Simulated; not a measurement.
NH2 on monolayer 1H MoS2, one in a 3x3 cell, energies for each (79.0 Å²). Energies are against NH3(g) − ½ H2(g), without zero-point or thermal terms; each row is named by its start.

Host crystal: monolayer 1H MoS2, with a band gap (PBE, scalar-relativistic without spin-orbit coupling).

Calculation: PBE (plane waves to 420 eV, PAW).

Set-up: 30 atoms; mesh 2x2x1; 0.01 eV smearing; dipole correction on; 1 atoms held, the rest relaxed; each run with such symmetry as its start has; spin-polarised, no spin-orbit, no U, no dispersion correction.

A negative adsorption energy means that the adsorbate is more stable on the surface than in its reference. Starts that drift may end in the same place. Heights count from the host atoms within 0.3 Å of the top one.

```json
[
 {"starting site": "top S", "E_ads (eV)": "2.54", "height (Å)": "1.78", "nearest host atom (Å)": "S 1.82", "bonded to": "S", "change of the vacuum step (eV)": "-0.58", "lateral drift (Å)": "0.4", "moment (μB)": "1.0"},
 {"starting site": "over Mo at depth 1.6 Å (the adsorbate is not bonded to the surface)", "E_ads (eV)": "2.56", "height (Å)": "2.57", "nearest host atom (Å)": "S 2.69", "bonded to": "none within bonding distance", "change of the vacuum step (eV)": "-0.10", "lateral drift (Å)": "1.0", "moment (μB)": "1.0"},
 {"starting site": "hollow S-S-S", "E_ads (eV)": "2.54", "height (Å)": "1.79", "nearest host atom (Å)": "S 1.88", "bonded to": "S", "change of the vacuum step (eV)": "-0.55", "lateral drift (Å)": "1.1", "moment (μB)": "1.0"},
 {"starting site": "bridge S-S (span 3.2 Å)", "E_ads (eV)": "2.54", "height (Å)": "1.79", "nearest host atom (Å)": "S 1.87", "bonded to": "S", "change of the vacuum step (eV)": "-0.56", "lateral drift (Å)": "1.0", "moment (μB)": "1.0"}
]
```
